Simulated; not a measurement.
A run: LiTaO3 with a change (tensor shear ε_xy = −0.89 %); r2SCAN, scalar-relativistic without spin-orbit coupling.

Input:

Input:
```yaml
crystal:
  lattice:
    - [2.5551295123, 1.4599659737, 4.6003079075]
    - [-2.581523781, 1.505682188, 4.6003079075]
    - [0.0263942686, -2.9656481616, 4.6003079075]
  atoms:
    - { symbol: Li, position: [0.7048232554, 0.7048232554, 0.7048232554] }
    - { symbol: Li, position: [0.2048232554, 0.2048232554, 0.2048232554] }
    - { symbol: Ta, position: [0.9878609565, 0.9878609565, 0.9878609565] }
    - { symbol: Ta, position: [0.4878609565, 0.4878609565, 0.4878609565] }
    - { symbol: O, position: [0.6224983715, 0.8718616641, 0.2626657524] }
    - { symbol: O, position: [0.8718616641, 0.2626657524, 0.6224983715] }
    - { symbol: O, position: [0.2626657524, 0.6224983715, 0.8718616641] }
    - { symbol: O, position: [0.7626657524, 0.3718616641, 0.1224983715] }
    - { symbol: O, position: [0.3718616641, 0.1224983715, 0.7626657524] }
    - { symbol: O, position: [0.1224983715, 0.7626657524, 0.3718616641] }
basis: { ecutwfc: 500, ecutrho_ratio: 4, xc_grid: 4, fft_grid_basis: typed }
kpoints: { mp_grid: { grid: [8, 8, 8] } }
hamiltonian:
  xc: r2scan
  dispersion: none
  pseudopotentials: { kind: paw }
scf: { occupations: { method: fermi_dirac, width: 0.05 }, convergence: { dr2_threshold: 0.000000001 } }
relax: { f_tol: 0.005, max_steps: 50 }
output: { forces: true, stress: true }
checkpoint: { write: state.ck, write_every: 1000 }
```

Output (explanatory and most iteration lines left out):

```
Relaxation: its limit of steps is 50 (relax.max_steps)
Pseudopotential: Li, paw, valence charge 3
Pseudopotential: Ta, paw, valence charge 13
Pseudopotential: O, paw, valence charge 6
Crystal: 10 atoms, lattice volume = 105.110 Å³
Basis set: ecut = 500 eV, 2655 PW (Γ), exchange–correlation on 160×180×160 points (64 copies of the dense FFT grid, shifted against one another)
Bands: 44, of which v1, the nominal top of the filled ones, is band 34 counted from 1 (33 counted from 0)
Symmetry: 1 space group operations
Space group: P1 (ITA 1), of the structure as read, at distance tolerance 4.7e-5 Å
k-points: 260 of 512 (time reversal used)
Functional: x = r2scan, c = r2scan; τ floored in thin density (d = 2e-4 eV/Å³)
SCF iter   1: F=—  HF=-23724.108909 eV  |F-HF|=—  |Δ(HF+E_count)|=         —  Δρ=1.02e-2  dr2=1.25e-1  dr2_τ=5.35e-1  ethr=1.77e-3  ⟨swp⟩=6.1  Hψ=48998  notcnv=0  defer=40
SCF iter   2: F=—  HF=-23724.248060 eV  |F-HF|=—  |Δ(HF+E_count)|=   1.39e-1  Δρ=5.29e-3  dr2=1.19e-2  dr2_τ=6.20e-3  ethr=1.84e-4  ⟨swp⟩=2.0  Hψ=21368  notcnv=0  defer=998
SCF 1 converged in 9 iterations: F = -23724.249617 eV  dr2 = 6.11e-10
relax step   1: F+E_penalty+E_count = -23724.24961652 eV  Δ(F+E_penalty+E_count) = +0.000e0 eV  max|allowed force component| = 2.109e-1 eV/Å  Δτ_max = 0.0000 Å  (9 SCF iters, accepted)
Crystal: 10 atoms, lattice volume = 105.110 Å³
SCF iter   1: F=—  HF=-23724.251160 eV  |F-HF|=—  |Δ(HF+E_count)|=         —  Δρ=1.08e-3  dr2=7.08e-4  dr2_τ=1.04e-2  ethr=1.04e-6  ⟨swp⟩=2.0  Hψ=33006  notcnv=0  defer=1001
SCF iter   2: F=—  HF=-23724.252226 eV  |F-HF|=—  |Δ(HF+E_count)|=   1.07e-3  Δρ=5.62e-4  dr2=1.61e-4  dr2_τ=2.13e-5  ethr=1.04e-6  ⟨swp⟩=2.0  Hψ=18237  notcnv=0  defer=1001
SCF 2 converged in 8 iterations: F = -23724.252391 eV  dr2 = 1.24e-10
relax step   2: F+E_penalty+E_count = -23724.25239119 eV  Δ(F+E_penalty+E_count) = -2.775e-3 eV  max|allowed force component| = 1.039e-1 eV/Å  Δτ_max = 0.0059 Å  (8 SCF iters, accepted)
Crystal: 10 atoms, lattice volume = 105.110 Å³
SCF iter   1: F=—  HF=-23724.253094 eV  |F-HF|=—  |Δ(HF+E_count)|=         —  Δρ=7.82e-4  dr2=6.17e-4  dr2_τ=5.62e-3  ethr=5.13e-6  ⟨swp⟩=2.0  Hψ=23623  notcnv=0  defer=998
SCF iter   2: F=—  HF=-23724.253624 eV  |F-HF|=—  |Δ(HF+E_count)|=   5.30e-4  Δρ=4.16e-4  dr2=1.54e-4  dr2_τ=1.10e-5  ethr=9.08e-7  ⟨swp⟩=2.8  Hψ=21799  notcnv=0  defer=998
SCF 3 converged in 8 iterations: F = -23724.253756 eV  dr2 = 1.48e-10
relax step   3: F+E_penalty+E_count = -23724.25375649 eV  Δ(F+E_penalty+E_count) = -1.365e-3 eV  max|allowed force component| = 6.581e-2 eV/Å  Δτ_max = 0.0046 Å  (8 SCF iters, accepted)
Crystal: 10 atoms, lattice volume = 105.110 Å³
SCF iter   1: F=—  HF=-23724.246618 eV  |F-HF|=—  |Δ(HF+E_count)|=         —  Δρ=2.52e-3  dr2=4.93e-3  dr2_τ=1.18e-1  ethr=2.31e-4  ⟨swp⟩=3.2  Hψ=23079  notcnv=0  defer=995
SCF iter   2: F=—  HF=-23724.251997 eV  |F-HF|=—  |Δ(HF+E_count)|=   5.38e-3  Δρ=1.44e-3  dr2=1.61e-3  dr2_τ=1.27e-4  ethr=7.24e-6  ⟨swp⟩=2.0  Hψ=22393  notcnv=0  defer=995
SCF 4 converged in 9 iterations: F = -23724.251997 eV  dr2 = 2.49e-10
relax step   4: F+E_penalty+E_count = -23724.25199701 eV  Δ(F+E_penalty+E_count) = +1.759e-3 eV  max|allowed force component| = 1.764e-1 eV/Å  Δτ_max = 0.0257 Å  (9 SCF iters, rejected (line search))
Crystal: 10 atoms, lattice volume = 105.110 Å³
SCF iter   1: F=—  HF=-23724.252586 eV  |F-HF|=—  |Δ(HF+E_count)|=         —  Δρ=1.43e-3  dr2=1.64e-3  dr2_τ=3.06e-2  ethr=2.36e-5  ⟨swp⟩=2.0  Hψ=23457  notcnv=0  defer=992
SCF iter   2: F=—  HF=-23724.254095 eV  |F-HF|=—  |Δ(HF+E_count)|=   1.51e-3  Δρ=8.46e-4  dr2=5.94e-4  dr2_τ=4.71e-5  ethr=2.41e-6  ⟨swp⟩=2.0  Hψ=19874  notcnv=0  defer=992
SCF 5 converged in 8 iterations: F = -23724.254211 eV  dr2 = 8.94e-10
relax step   5: F+E_penalty+E_count = -23724.25421108 eV  Δ(F+E_penalty+E_count) = -4.546e-4 eV  max|allowed force component| = 5.536e-2 eV/Å  Δτ_max = 0.0128 Å  (8 SCF iters, accepted)
[...]
SCF iter   2: F=-23724.254500 eV  HF=-23724.254500 eV  |F-HF|=2.55e-11  |Δ(HF+E_count)|=  7.28e-12  Δρ=5.01e-7  dr2=1.81e-10  dr2_τ=3.21e-11  ethr=1.43e-12  ⟨swp⟩=4.0  Hψ=33695  notcnv=0
SCF 9 converged in 2 iterations: F = -23724.254500 eV  dr2 = 1.81e-10
SCF converged after 2 iterations
Free energy (F): -23724.254500 eV
Internal energy: -23724.254500 eV  (E = F + TS)
E sigma→0 (E₀):  -23724.254500 eV
Fermi energy:    9.548046 eV
--- Forces (eV/Å), atoms counted from 1 ---
  atom   1  Li    -0.00042833     0.00023119     0.00053551
  atom   2  Li    -0.00049376    -0.00020287     0.00063045
  atom   3  Ta     0.00023732     0.00025827    -0.00127411
  atom   4  Ta    -0.00015567    -0.00020626    -0.00019220
  atom   5  O      0.00035983     0.00029767     0.00032614
  atom   6  O     -0.00019151    -0.00065273     0.00006698
  atom   7  O      0.00014119     0.00021500     0.00002353
  atom   8  O     -0.00009832    -0.00012436    -0.00014324
  atom   9  O     -0.00000717     0.00005789    -0.00013809
  atom  10  O      0.00063479     0.00012580     0.00015868
--- Stress (GPa, compression-positive) ---
        0.051907       1.672641      -0.132101
        1.672650      -0.023320      -0.029334
       -0.132103      -0.029329       0.032447
  P = ⅓ Tr σ = 0.0203 GPa (0.203 kbar)
--- Relaxed structure (8 steps of the walk, 6 accepted, 0 SCFs on fresh bases) ---
  atoms:
    - { symbol: Li, position: [0.7046771027256061, 0.7037532310895959, 0.7058521061315073] }
    - { symbol: Li, position: [0.2059584726569211, 0.20457495617781524, 0.20371948333405185] }
    - { symbol: Ta, position: [0.9860447448539519, 0.9914165600022713, 0.9860695147857297] }
    - { symbol: Ta, position: [0.4842290448567397, 0.48975675056823736, 0.4895450652289674] }
    - { symbol: O, position: [0.6219979055322481, 0.870807378742171, 0.26309553007097536] }
    - { symbol: O, position: [0.8730576676346056, 0.26093376887359165, 0.6226291713809399] }
    - { symbol: O, position: [0.2640114694661725, 0.6228316920998582, 0.8719593420370978] }
    - { symbol: O, position: [0.764400951059448, 0.3707958535175535, 0.12238294508138614] }
    - { symbol: O, position: [0.37299429842769927, 0.12302324441482143, 0.7621268696252774] }
    - { symbol: O, position: [0.12204834258660724, 0.7615265643140843, 0.3720399721240666] }
```

Spin-orbit coupling, missing from the scalar runs, can matter with Ta. The cells carry an imposed strain or load. Stability against distortions was not tested. The cell was made from LiTaO3 (space group R3c, No. 161) by this change: tensor shear ε_xy = −0.89 %.
